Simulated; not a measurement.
**By hand: formation energy of WO3 (P2₁/c) from the elements**

This concerns the formation energy of WO3 (P2₁/c) from the elements. Reaction: W (bcc) + 3/2 O2 (gas) → WO3 (P2₁/c). A negative value means that the right-hand side lies lower. The value is per atom of the solid.

WO3 (P2₁/c), 16 atoms in the cell; this is a cell from a database of computed structures that this text hasn't matched to a measured one; spin state with PBE: run without spin. Conventional cell: a = 5.383 Å, b = 5.362 Å, c = 7.875 Å, α = 90.00°, β = 90.15°, γ = 90.00°.

The program with PAW potentials; structures come from PBE relaxations, nuclei static, no net charge. The program runs with its default PAW set. A dispersion term (D3(BJ), or D4 for r2SCAN) was computed beside these levels and is taken off wherever the name lacks it. Spin-orbit coupling is left out. The d electrons get no Hubbard U.

Total energies of the cells in eV, at zero smearing width. They compare only within one column; the weights balance every element.

```json
[
 {"cell": "WO3 (P2₁/c)", "atoms": "16", "weight": "+1", "PBE": "-48353.62034"},
 {"cell": "W (bcc)", "atoms": "1", "weight": "−4", "PBE": "-10384.82305"},
 {"cell": "O2 (gas)", "atoms": "2", "weight": "−6", "PBE": "-1129.93688"}
]
```

PBE: (-48353.62034) − 4 × (-10384.82305) − 6 × (-1129.93688) = -34.707 eV; dividing by 16 atoms gives -2.17 eV/atom.

What follows from the PBE value: A formula unit of WO3 has 4 atoms, so it forms with -2.1692 × 4 = -8.677 eV, or -837.2 kJ/mol at 96.485 kJ/mol per eV.
